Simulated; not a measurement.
A geometry from early in the relaxation of the (100) surface of rock-salt TiC, V on all Ti sites of the top plane (bottom of the slab: a bare face, its two planes held).

Host crystal: rock-salt TiC, a metal or without a clear band gap (PBE).

```yaml
crystal:
  lattice:
    - [3.06391, 0.00000, 0.00000]
    - [0.00000, 3.06391, 0.00000]
    - [0.00000, 0.00000, 27.00000]
  atoms:
    - { symbol: C, position: [0.00000, 0.00000, 0.30017] }
    - { symbol: Ti, position: [0.50000, 0.50000, 0.30017] }
    - { symbol: C, position: [0.50000, 0.50000, 0.38042] }
    - { symbol: Ti, position: [0.00000, 0.00000, 0.38042] }
    - { symbol: C, position: [0.00000, 0.00000, 0.46066] }
    - { symbol: Ti, position: [0.50000, 0.50000, 0.46066] }
    - { symbol: C, position: [0.50000, 0.50000, 0.54090] }
    - { symbol: Ti, position: [0.00000, 0.00000, 0.54090] }
    - { symbol: C, position: [0.00000, 0.00000, 0.62114] }
    - { symbol: Ti, position: [0.50000, 0.50000, 0.62114] }
    - { symbol: C, position: [0.50000, 0.50000, 0.69983] }
    - { symbol: V, position: [0.00000, 0.00000, 0.69983] }
```

Slab: 12 atoms, 10.8 Å thick at the start; k 12x12x1, smearing 0.1 eV, dipole-corrected; one frame; start symmetry kept, larger cells not searched; spin-polarised, no spin-orbit, no U.

Which of the free atoms feel forces over three tenths of the largest in PBE run with an electronic-structure code, and what are they? Held atoms (counted from 1): 1, 2, 3, 4.



| atom | Fx (eV/Å) | Fy | Fz |
|---|---|---|---|
| V12 | 0.00 | 0.00 | -2.70 |
| C9 | 0.00 | 0.00 | 1.49 |
| C11 | 0.00 | 0.00 | 1.44 |
